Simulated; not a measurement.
Terminations of the (111)A surface of zinc-blende BP (B plane on top), measured from the surface '2x2 with 3 H on 4 top atoms'. Atoms come from or go to: Al: fcc Al, B: alpha boron, H: ½ H2(g), In: tetragonal indium, Mg: hcp Mg, O: ½ O2(g), P: black phosphorus, Si: silicon. ΔE is the energy of forming the row's surface from that one (negative: more stable at these reservoirs); the vacuum level's shift is aligned on the shared bottom. No zero-point or thermal terms. These are constructed structures in small cells; real faces may alloy, dewet or reconstruct in larger ones, and not all known structures of the face are among them. Slabs of about 14 Å with all that they carry, Fermi-Dirac smearing of 0.025 eV. Bottom of the slabs: H caps. Relaxed from the named starts with such symmetry as they have, on meshes of like density; energies extrapolated to zero smearing; no spin-orbit coupling, no U. Spin-polarised runs, if any, are marked in brackets, and their order is one that fits the cell; the others ran without spin. Where a second, spin-polarised start was run, the lower counts. A dash marks a value that is undefined for that row (no clear gap, or no work function of a gapped slab) or was not read reliably on its mesh.

All values below come from PBE (plane waves to 420 eV, PAW).

```
surface                                           atoms added per 1x1  ΔE per 1x1 (eV)  slab gap (eV)  shift of the vacuum level (eV)  work function (eV)
------------------------------------------------  -------------------  ---------------  -------------  ------------------------------  ------------------
2x2 P adatom at T4                                   -0.75 H, +0.25 P             0.90           0.47                            0.53                   –
2x2 In adatom at H3                                 -0.75 H, +0.25 In             1.12              –                           -0.71                4.04
2x2 P adatom at T1 (2 B–P bonds formed)              -0.75 H, +0.25 P             0.90           0.76                            0.60                   –
2x2 Al adatom at T4                                 +0.25 Al, -0.75 H             1.08           0.55                           -0.54                   –
B trimer, 2x2 (like top atoms buckled by 0.5 Å)      +0.75 B, -0.75 H             1.71           0.34                            1.05                   –
2x2 with 1 H on 4 top atoms                                    -0.5 H             0.89              –                           -0.18                4.15
2x2 Al adatom at H3                                 +0.25 Al, -0.75 H             1.08              –                           -0.61                   –
2x2 B adatom at H3                                   +0.25 B, -0.75 H             1.50              –                            0.33                   –
2x2 Mg adatom at H3 [spin, 3.0 μB a cell]           -0.75 H, +0.25 Mg             1.19              –                           -1.27                   –
H on every top atom [spin start, no net moment]               +0.25 H              [?]              –                            0.72                   –
OH on every top atom [spin start, no net moment]        +0.25 H, +1 O            -2.94              –                           -0.03                   –
2x2 Si adatom at H3 [spin, 0.9 μB a cell]           -0.75 H, +0.25 Si             1.09              –                           -0.23                4.40
```

Task: Some entries are withheld; supply them.

Result: 
- H on every top atom [spin start, no net moment], ΔE per 1x1 (eV): -0.17
